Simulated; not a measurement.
Results of HSE06 (PAW) for 1T (CdI2-type) PtTe₂.

The input as run:

Input:
```yaml
crystal:
  lattice:
    - [4.0259, 0.0, 0.0]
    - [-2.01295, 3.486532, 0.0]
    - [0.0, 0.0, 5.2209]
  atoms:
    - { symbol: Te, position: [0.333333, 0.666666, 0.254] }
    - { symbol: Te, position: [0.666667, 0.333334, 0.746] }
    - { symbol: Pt, position: [0.0, 0.0, 0.0] }
basis:
  ecutwfc: 460
  ecutrho_ratio: 4
  xc_grid: 2
kpoints:
  mp_grid: { grid: [9, 9, 6] }
hamiltonian:
  xc: hse06
  dispersion: none
  pseudopotentials: { kind: paw }
scf:
  occupations: { method: fermi_dirac, width: 0.05 }
  convergence: { dr2_threshold: 0.0000000003 }
output:
  forces: true
  stress: true
  eigenvalues: true
```

From the output:

```
WARN the atoms were moved onto the symmetric positions of the space group found under crystal.symmetry.tolerance 1.0e-5 (fractional …
WARN output.stress: scf.exx.energy_threshold = 1e-6 eV is looser than the 3e-8 eV advised for a stress under a hybrid functional (1e-8 eV for each atom of the …
Crystal: 3 atoms, lattice volume = 73.283 Å³
Basis set: ecut = 460 eV, 1633 PW (Γ), exchange–correlation on 60×60×80 points (8 copies of the dense FFT grid, shifted against one another)
Bands: 30, of which v1, the nominal top of the filled ones, is band 25 counted from 1 (24 counted from 0)
Symmetry: 12 space group operations
Space group: P-3m1 (ITA 164), of the structure as read, at distance tolerance 4.2e-5 Å
k-points: 62 of 486
SCF iter   1: F=—  HF=-26484.040586 eV  |F-HF|=—  |Δ(HF+E_count)|=         —  Δρ=5.19e-3  dr2=2.43e-2
SCF iter   2: F=—  HF=-26484.036786 eV  |F-HF|=—  |Δ(HF+E_count)|=   3.80e-3  Δρ=1.06e-3  dr2=1.44e-3
  ...
SCF 1 converged in 11 iterations: F = -26484.036933 eV  dr2 = 2.88e-11
Crystal: 3 atoms, lattice volume = 73.283 Å³
Initial density: handed on by an earlier stage of this run
Crystal: 3 atoms, lattice volume = 73.283 Å³
Crystal: 3 atoms, lattice volume = 73.283 Å³
SCF iter   2: F=—  HF=-26495.277023 eV  |F-HF|=—  |Δ(HF+E_count)|=  5.68e-10  Δρ=5.71e-7  dr2=4.85e-10
SCF iter   3: F=-26495.277023 eV  HF=-26495.277023 eV  |F-HF|=1.27e-10  |Δ(HF+E_count)|=   1.42e-9  Δρ=5.69e-7  dr2=1.80e-10
SCF 4 converged in 3 iterations: F = -26495.277023 eV  dr2 = 1.80e-10
Free energy (F): -26495.277023 eV
Internal energy: -26495.268875 eV  (E = F + TS)
E sigma→0 (E₀):  -26495.272949 eV
Fermi energy:    13.817279 eV
--- Stress (GPa, compression-positive) ---
        2.295798      -0.000000      -0.000000
       -0.000000       2.295798       0.000000
       -0.000000       0.000000       2.336672
  P = ⅓ Tr σ = 2.3094 GPa (23.094 kbar)
```

The PAW data were made under PBE.

Note: the run warned that the count of filled bands differs between k points. Note: cell and atoms aren't relaxed at this level (pressure 2.3 GPa).

Cost on a shared machine: roughly 4 core-minutes.
